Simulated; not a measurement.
A computed series for ZnSe: response to strain

The parent structure is ZnSe in the zinc blende structure (space group F-43m, No. 216; a = 5.633 Å). Axes: x, y, z lie along the cube axes.

Strains are applied to the cell and any free atomic positions relax.

Computed with an electronic-structure code, PBEsol, PAW, cutoff 420 eV, without spin-orbit coupling.

Candidates:
(a) uniaxial strain ε_zz = +0.50 %
(b) uniaxial strain ε_zz = +1.50 %
(c) uniaxial strain ε_zz = −3.00 %

Notes on the quantities. energy relative to the base: free energy F.

Q: Order them by energy relative to the base, highest first.

A: (c) uniaxial strain ε_zz = −3.00 % (+5.7 meV/atom), (b) uniaxial strain ε_zz = +1.50 % (+1.4 meV/atom), (a) uniaxial strain ε_zz = +0.50 % (+0.2 meV/atom)

Whether these cells are dynamically stable was not tested.
